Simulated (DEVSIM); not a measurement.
Structure: Schottky contact on n-type In0.49Ga0.51P, at 300 K.

```csv
layer (left to right),material,thickness (μm),Nd (cm⁻³),τn (s),τp (s)
1,In0.49Ga0.51P,4.70,4.2e14,4.4e-9,4.4e-9
```

Left contact: Schottky, work function 5.29 eV, emission velocity 3.6e6 cm/s. Right contact: ohmic. Voltage is applied to the left contact. Recombination: SRH at mid-gap, Auger. Mobility is μmin + (μ − μmin)/(1 + (N/Nref)^α).

Constants are typed, rounded textbook-type inputs, not results; the design itself was drawn at random and stands for no fabricated device. Values at 300 K.

```
parameter      In0.49Ga0.51P
-------------  -------------
gap (eV)                1.89
affinity (eV)              4
permittivity            11.8
Nc (cm⁻³)               9e17
Nv (cm⁻³)             1.3e19
μn (cm²/Vs)             1500
μp (cm²/Vs)               80
μn,min                   400
μp,min                    15
Nref,n                  2e16
Nref,p                1.5e17
αn                       0.7
αp                       0.8
Cn (cm⁶/s)             3e-30
Cp (cm⁶/s)             3e-30
```

DEVSIM, 1D drift-diffusion, Boltzmann statistics, complete ionisation; no tunnelling, impact ionisation, image-force lowering or self-heating. Metal contacts follow the ideal Schottky-Mott rule: no Fermi-level pinning, no interface dipoles.

Problem. Tabulate band edges, carrier densities and field at -2.0 V on the left contact.

Solution. Energies count from the Fermi level of the right contact; mesh points crowd at the junctions.

| x (μm) | Ec (eV) | Ev (eV) | n (cm⁻³) | p (cm⁻³) | field (V/cm) |
|---|---|---|---|---|---|
| 0.000 | 3.290 | 1.400 | < 1e2 | 1.1e9 | -20000 |
| 0.01207 | 3.266 | 1.376 | < 1e2 | 4.3e8 | -20000 |
| 0.03016 | 3.230 | 1.340 | < 1e2 | 1.1e8 | -20000 |
| 0.05724 | 3.177 | 1.287 | < 1e2 | 1.4e7 | -20000 |
| 0.1135 | 3.068 | 1.179 | < 1e2 | 210000 | -19000 |
| 0.1821 | 2.939 | 1.049 | < 1e2 | 1400 | -19000 |
| 0.2849 | 2.750 | 0.860 | < 1e2 | < 1e2 | -18000 |
| 0.4984 | 2.380 | 0.490 | < 1e2 | < 1e2 | -17000 |
| 0.7585 | 1.968 | 0.078 | < 1e2 | < 1e2 | -15000 |
| 1.148 | 1.433 | -0.457 | < 1e2 | < 1e2 | -12000 |
| 1.732 | 0.814 | -1.076 | 19000 | < 1e2 | -8700 |
| 2.784 | 0.253 | -1.637 | 5.1e13 | < 1e2 | -2000 |
| 3.429 | 0.201 | -1.689 | 3.7e14 | < 1e2 | -150 |
| 3.859 | 0.199 | -1.691 | 4.1e14 | < 1e2 | -18 |
| 4.213 | 0.198 | -1.692 | 4.2e14 | < 1e2 | ≈ 0 |
| 4.383 | 0.198 | -1.692 | 4.2e14 | < 1e2 | ≈ 0 |
| 4.496 | 0.198 | -1.692 | 4.2e14 | < 1e2 | ≈ 0 |
| 4.572 | 0.198 | -1.692 | 4.2e14 | < 1e2 | ≈ 0 |
| 4.634 | 0.198 | -1.692 | 4.2e14 | < 1e2 | ≈ 0 |
| 4.664 | 0.198 | -1.692 | 4.2e14 | < 1e2 | ≈ 0 |
| 4.684 | 0.198 | -1.692 | 4.2e14 | < 1e2 | ≈ 0 |
| 4.700 | 0.198 | -1.692 | 4.2e14 | < 1e2 | ≈ 0 |
